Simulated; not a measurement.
Consider ZnSe in the zinc blende structure (space group F-43m, No. 216).

```yaml
crystal:
  lattice:
    - [0.00000, 2.86650, 2.86650]
    - [2.86650, 0.00000, 2.86650]
    - [2.86650, 2.86650, 0.00000]
  atoms:
    - { symbol: Se, position: [0.75000, 0.75000, 0.75000] }
    - { symbol: Zn, position: [0.00000, 0.00000, 0.00000] }
```

Cartesian axes are those of the cell as printed.

Calculations: PBE (PAW, scalar-relativistic without spin-orbit coupling).

Before the change:

```
Property    Value
--------  -------
Band gap  1.15 eV
```

It is then changed as follows: a free-standing slab of 5 layers (10 atoms, 2 a layer) is cut normal to [110], with 15 Å of vacuum and the in-plane cell held at bulk.

Question: What happens to the gap character?

Answer: The gap character comes out as direct at Γ.

Question: What happens to the band gap?

Answer: The band gap grows by 0.57 eV, from 1.15 eV to 1.72 eV.

Question: How does this affect the change of the spacing d23 from its bulk value of 2.027 Å?

Answer: The change of the spacing d23 from its bulk value of 2.027 Å is +1.8 %.

Stability against distortions was not tested. Labels are those of the standard path for the cell's own space group.
